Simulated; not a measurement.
## GaN, response to strain

Consider GaN in the wurtzite structure (space group P6_3mc, No. 186; a = 3.218 Å, c = 5.243 Å). Axes: x lies along a and z along c of the hexagonal cell.

Strains are applied to the cell and any free atomic positions relax.

Level of theory: PBE (PAW; 420 eV plane waves; spin-orbit coupling left out).

Notes on the quantities. energy relative to the base: free energy F.

| uniaxial strain ε_xx (%) | energy relative to the base (meV/atom) |
|---|---|
| -3 | 11.2 |
| -2.4 | ? |
| -1.8 | 4.0 |
| -1.2 | 1.8 |
| -0.6 | 0.5 |
| 0 | 0.0 |

Task: Fit ΔE = Aε² + Bε³ (ε in %) to the rows shown and predict the withheld row.

Result: Least squares on the printed values gives A = 1.24 and B = -0.0023 meV/atom (largest residual 0.1 meV/atom); this predicts 7.2 meV/atom, and the run gives 7.1 meV/atom, in agreement.

No phonon test of stability was made.
